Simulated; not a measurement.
Take HfSi (space group Pnma, No. 62; a = 6.900 Å, b = 3.792 Å, c = 5.249 Å) as the base.

(Cell as relaxed with PBE.)

Levels (PAW, earlier PAW set): PBE (420 eV, without spin-orbit coupling); PBEsol (420 eV, scalar-relativistic without spin-orbit coupling).

Each level relaxes its own structure.

```csv
quantity,PBE,PBEsol
volume per atom,17.17 Å³,?
space group,Pnma (No. 62),?
band gap,zero,?
```

Question: What does PBEsol give?

Answer: 
- volume per atom, PBEsol: 16.68 Å³
- space group, PBEsol: Pnma (No. 62)
- band gap, PBEsol: zero

PBE's volume per atom lies 0.49 Å³ above PBEsol's (3.0 %); the two agree on the space group and band gap. Neither level is exact; PBEsol is the comparison here, not a measurement.

No phonon test of stability was made. The final runs are not spin-polarised.
